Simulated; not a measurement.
## BaHCl: pressure series

Start from BaHCl (space group P4/nmm, No. 129).

```
CELL_PARAMETERS angstrom
      4.40020     0.00000     0.00000
      0.00000     4.40020     0.00000
      0.00000     0.00000     7.23717
ATOMIC_POSITIONS crystal
  Ba 0.00000 0.50000 0.79247
  Ba 0.50000 0.00000 0.20753
  H  0.50000 0.50000 0.00000
  H  0.00000 0.00000 0.00000
  Cl 0.50000 0.00000 0.65377
  Cl 0.00000 0.50000 0.34623
```

Cell and atoms are relaxed at each pressure.

All numbers come from DFT with r2SCAN, PAW potentials and a 500 eV plane-wave cutoff, no spin-orbit coupling.

Notes on the quantities. enthalpy: H = E + PV relative to the base's energy.

| change | volume per atom | enthalpy | electron mass | gap character | band gap |
|---|---|---|---|---|---|
| base | 23.35 Å³ | – | 0.78 mₑ along k, 0.47 mₑ across (at Z) | direct at Z | 3.79 eV |
| pressure −2 GPa | 24.90 Å³ | -0.30 eV/atom | 0.83 mₑ along k, 0.50 mₑ across (at Z) | direct at Z | 3.98 eV |
| pressure −1 GPa | 24.06 Å³ | -0.15 eV/atom | 0.81 mₑ along k, 0.49 mₑ across (at Z) | direct at Z | 3.88 eV |
| pressure 3 GPa | 21.72 Å³ | +0.42 eV/atom | 0.73 mₑ along k, 0.45 mₑ across (at Z) | direct at Z | 3.53 eV |
| pressure 7 GPa | 20.19 Å³ | +0.94 eV/atom | 0.70 mₑ along k, 0.43 mₑ across (at Z) | direct at Z | 3.21 eV |
| pressure 15 GPa | 18.17 Å³ | +1.90 eV/atom | 0.65 mₑ along k, 0.41 mₑ across (at Z) | direct at Z | 2.72 eV |
| pressure 30 GPa | 15.96 Å³ | +3.48 eV/atom | 0.62 mₑ along k, 0.38 mₑ across (at Z) | – | 2.00 eV |
| pressure 50 GPa | 14.23 Å³ | +5.36 eV/atom | 0.60 mₑ along k, 0.36 mₑ across (at Z) | indirect, Z–R (30 % along) → Z | 1.25 eV |
| pressure 75 GPa | 12.84 Å³ | +7.46 eV/atom | 0.59 mₑ along k, 0.34 mₑ across (at Z) | indirect, Z–R (36 % along) → Z | 0.48 eV |
| pressure 100 GPa | 11.85 Å³ | +9.39 eV/atom | – | – | zero |

A case with no gap was solved on a k-mesh chosen for an insulator, which is coarse for it. Load acts through the strain it causes; cell and atoms are relaxed under it. Masses are band curvatures over ±0.01 Å⁻¹ around the edge. Along k means along the line from Γ to the band edge. No phonon test of stability was made. Competing high-pressure phases were not computed. All final runs are without spin polarisation. A zero or small gap of BaHCl under pressure 100 GPa can be the functional's error rather than a property of the material.
